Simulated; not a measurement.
Here is the system:

A slab with vacuum along the third vector:

```
CELL_PARAMETERS angstrom
      3.47376     0.00000     0.00000
      0.00000    11.75144     0.00000
      0.00000     0.00000    26.50000
ATOMIC_POSITIONS crystal
  As 0.50000 0.40028 0.30163
  As 0.00000 0.66121 0.30141
  Nb 0.50000 0.03216 0.30658
  Nb 0.00000 0.23328 0.30762
  As 0.00000 0.92127 0.36450
  As 0.50000 0.17328 0.37519
  Nb 0.00000 0.49749 0.36488
  Nb 0.50000 0.74567 0.36663
  As 0.50000 0.42260 0.43394
  As 0.00000 0.66658 0.43278
  Nb 0.50000 0.99620 0.43397
  Nb 0.00000 0.25504 0.43735
  As 0.00000 0.91500 0.50000
  As 0.50000 0.16441 0.50000
  Nb 0.00000 0.50170 0.50000
  Nb 0.50000 0.74678 0.50000
  As 0.50000 0.42260 0.56606
  As 0.00000 0.66658 0.56722
  Nb 0.50000 0.99620 0.56603
  Nb 0.00000 0.25504 0.56265
  As 0.00000 0.92127 0.63550
  As 0.50000 0.17328 0.62481
  Nb 0.00000 0.49749 0.63512
  Nb 0.50000 0.74567 0.63337
  As 0.50000 0.40028 0.69837
  As 0.00000 0.66121 0.69859
  Nb 0.50000 0.03216 0.69342
  Nb 0.00000 0.23328 0.69238
```

Model: 28-atom slab, As14Nb14, 10.4 Å thick at the start (thin: gaps and levels are the slab's own), 11x4x1 mesh, Fermi-Dirac 0.1 eV, dipole correction, single point; on the structure that PBE left under its start's symmetry; no spin, no spin-orbit, no U.

Question: What is the computed work function of the top face (r2SCAN, at the PBE geometry)?

Answer: 4.62 eV

Question: Estimate the surface energy (mean of both faces) that r2SCAN, at the PBE geometry returns for this input.

Answer: 2.42 J/m²
